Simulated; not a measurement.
Base system: SrTe in the rock salt structure (space group Fm-3m, No. 225; a = 6.719 Å). Axes: x, y, z lie along the cube axes.

The values are results of plane-wave PAW DFT at the PBE level (unnamed code 420 eV), no SOC, not measurements.

One thing is altered: uniaxial strain ε_zz = +1.00 %, all other strain components held at zero; the atoms relax in the strained cell.

Predict the stress tensor and what it implies for the stiffness.

Stress of the strained cell less that of the base (GPa, compression positive):
```
  -0.11    0.00    0.00
   0.00   -0.11    0.00
   0.00    0.00   -0.70
```

Then −Δσ_ii/ε with ε = 0.0100 gives relaxed-ion elastic constants: C33 ≈ 70 GPa.

Whether these cells are dynamically stable was not tested.
